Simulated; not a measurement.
## InAs: response to strain

Start from InAs in the zinc blende structure (space group F-43m, No. 216; a = 6.186 Å). Axes: x, y, z lie along the cube axes.

Strains are applied to the cell and any free atomic positions relax.

All numbers come from PBE/PAW, no SOC.

Notes on the quantities. pressure: mean of the normal stresses, compression positive; energy relative to the base: free energy F.

```csv
variant,volume per atom,pressure,energy relative to the base
base,29.59 Å³,0.0 GPa,0 meV/atom
uniaxial strain ε_zz = −1.50 %,29.15 Å³,0.8 GPa,+1.5 meV/atom
uniaxial strain ε_zz = −1.00 %,29.30 Å³,0.5 GPa,+0.7 meV/atom
uniaxial strain ε_zz = −0.50 %,29.45 Å³,0.3 GPa,+0.2 meV/atom
uniaxial strain ε_zz = +0.50 %,29.74 Å³,-0.2 GPa,+0.2 meV/atom
uniaxial strain ε_zz = +1.00 %,29.89 Å³,-0.5 GPa,+0.6 meV/atom
uniaxial strain ε_zz = +1.50 %,30.04 Å³,-0.7 GPa,+1.4 meV/atom
uniaxial strain ε_zz = +2.00 %,30.19 Å³,-0.9 GPa,+2.5 meV/atom
uniaxial strain ε_zz = +2.50 %,30.33 Å³,-1.1 GPa,+3.9 meV/atom
uniaxial strain ε_zz = +3.00 %,30.48 Å³,-1.3 GPa,+5.7 meV/atom
```

The mesh was chosen for an insulator and is coarse for the gapless case. Stability against distortions was not tested. All final runs are without spin polarisation.
